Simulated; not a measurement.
```yaml
crystal:
  lattice:
    - [5.01764, 0.00000, 0.00000]
    - [-2.50882, 4.34540, 0.00000]
    - [0.00000, 0.00000, 27.90700]
  atoms:
    - { symbol: B, position: [0.16683, 0.33354, 0.32117] }
    - { symbol: B, position: [0.16670, 0.83317, 0.32117] }
    - { symbol: B, position: [0.66667, 0.33333, 0.32118] }
    - { symbol: B, position: [0.66646, 0.83330, 0.32117] }
    - { symbol: N, position: [0.33339, 0.16658, 0.32081] }
    - { symbol: N, position: [0.33333, 0.66667, 0.32030] }
    - { symbol: N, position: [0.83342, 0.16680, 0.32081] }
    - { symbol: N, position: [0.83320, 0.66661, 0.32081] }
    - { symbol: Pt, position: [0.33239, 0.99897, 0.43465] }
    - { symbol: Pt, position: [0.66658, 0.66761, 0.43465] }
    - { symbol: Pt, position: [0.00103, 0.33342, 0.43465] }
    - { symbol: Pt, position: [0.66667, 0.33333, 0.51278] }
    - { symbol: Pt, position: [0.00000, 0.00000, 0.51288] }
    - { symbol: Pt, position: [0.33333, 0.66667, 0.51277] }
    - { symbol: Pt, position: [0.66667, 0.00000, 0.58847] }
    - { symbol: Pt, position: [0.00000, 0.66667, 0.58847] }
    - { symbol: Pt, position: [0.33333, 0.33333, 0.58847] }
    - { symbol: Pt, position: [0.33333, 0.00000, 0.66654] }
    - { symbol: Pt, position: [0.66667, 0.66667, 0.66654] }
    - { symbol: Pt, position: [0.00000, 0.33333, 0.66654] }
```

These are PBE+D3(BJ) (plane waves to 420 eV, PAW) values and carry that method's errors. Scalar-relativistic, without spin–orbit coupling. Its k-point mesh 9×9×1, Fermi–Dirac width 0.05 eV. A dipole correction is on.

Name the layers and their stacking, and give its binding and band alignment.

Pt-slab (√3×√3) on hBN (2×2), twisted by 30.0° (the planes next to the gap being B/N below and Pt above; layers strained to one cell); the local minimum reached from a spacing of 2.1 Å, and another start can end elsewhere.
```
Quantity                                                                                                                                                    Result
--------------------------------------------------------------------------------------------------------------  --------------------------------------------------
step of the vacuum level across the stack (top less bottom)                                                                                               +0.87 eV
in-plane strain of Pt-slab against the same thin slab relaxed alone                                                                                         +7.0 %
interaction energy of the frozen layers                                                                                                               -34.5 meV/Å²
end of the far start of the same cell                                                                           spacing 3.15 Å, energy 0.0 meV/Å² against this one
interaction energy without the D3 term at this geometry                                                                                                +4.5 meV/Å²
work functions of the lower and upper faces                                                                                                       4.70 and 5.57 eV
electron and hole barriers of hBN, by shifting the isolated sheet's edges rigidly with the potential inside it                                    3.46 and 1.22 eV
work function of the free Pt-slab face                                                                                                                     5.56 eV
electron barrier by the Schottky–Mott rule, from the layers frozen as in the stack                                                                         4.48 eV
```
